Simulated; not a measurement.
The parent structure is CdTe in the wurtzite structure (space group P6_3mc, No. 186; a = 4.632 Å, c = 7.597 Å; a cell from a computed database, its experimental status unchecked). Axes: x lies along a and z along c of the hexagonal cell.

Structures relaxed with the program, r2SCAN, PAW, cutoff 500 eV, no SOC, earlier PAW set.

Base:

Simulated powder pattern, Mo Kα, λ = 0.71073 Å (kinematic, ideal powder, no thermal factors, no anomalous dispersion; the 8 strongest lines at most, above 2 %, up to 2θ = 40°):

| 2θ (°) | I/Imax (%) | hkl |
|---|---|---|
| 10.16 | 97 | (100) |
| 10.74 | 56 | (002) |
| 11.50 | 64 | (101) |
| 17.65 | 96 | (110) |
| 19.11 | 100 | (103) |
| 20.71 | 62 | (112) |
| 26.13 | 40 | (203) |
| 31.71 | 44 | (213) |

Now apply this change: biaxial strain +1.82 %, plane normal [001], relaxed out of plane (Cartesian); in-plane vectors clamped, the third vector and the atoms free.

After the change:

Simulated powder pattern, Mo Kα, λ = 0.71073 Å (kinematic, ideal powder, no thermal factors, no anomalous dispersion; the 8 strongest lines at most, above 2 %, up to 2θ = 40°):

```json
[
 {"2θ (°)": "9.98", "I/Imax (%)": "100", "hkl": "(100)"},
 {"2θ (°)": "10.89", "I/Imax (%)": "58", "hkl": "(002)"},
 {"2θ (°)": "11.37", "I/Imax (%)": "59", "hkl": "(101)"},
 {"2θ (°)": "14.79", "I/Imax (%)": "41", "hkl": "(102)"},
 {"2θ (°)": "17.33", "I/Imax (%)": "100", "hkl": "(110)"},
 {"2θ (°)": "19.20", "I/Imax (%)": "92", "hkl": "(103)"},
 {"2θ (°)": "20.51", "I/Imax (%)": "68", "hkl": "(112)"},
 {"2θ (°)": "31.40", "I/Imax (%)": "43", "hkl": "(213)"}
]
```

The indices refer to the base's conventional cell; one index is shown for lines that coincide.

Stability against distortions was not tested. This is not the structure that CdTe has at room temperature and ambient pressure.
